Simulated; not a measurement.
A calculation on SnS (Fm-3m, No. 225, 2 atoms in the cell; start COD 1537798; the formula has other measured phases) returned lattice constant a 5.848 Å, cohesive energy 3.53 eV/atom.

**Question.** Which level of theory produced these numbers?
A) PBE-D3(BJ)
B) PBE
C) LDA
D) PBEsol

**Answer.** B, PBE

The others give: LDA 5.694 Å, 4.38 eV/atom; PBEsol 5.744 Å, 3.92 eV/atom; PBE-D3(BJ) 5.772 Å, 3.86 eV/atom.

Unless a cell is named, each level is at its own relaxed cell (LDA 23.07, PBE 25.01, PBE-D3(BJ) 24.04, PBEsol 23.69 Å³/atom).

Caveats: a distance lies near a switch of the dispersion term, which can move the cell (PBE-D3(BJ)); the relaxation could not lower the start's symmetry, so the cell can be a saddle point above a distorted one (LDA, PBEsol, PBE-D3(BJ), PBE). The program's density-functional and Hartree–Fock values are scalar-relativistic unless marked +SOC, with PAW data made under PBE.
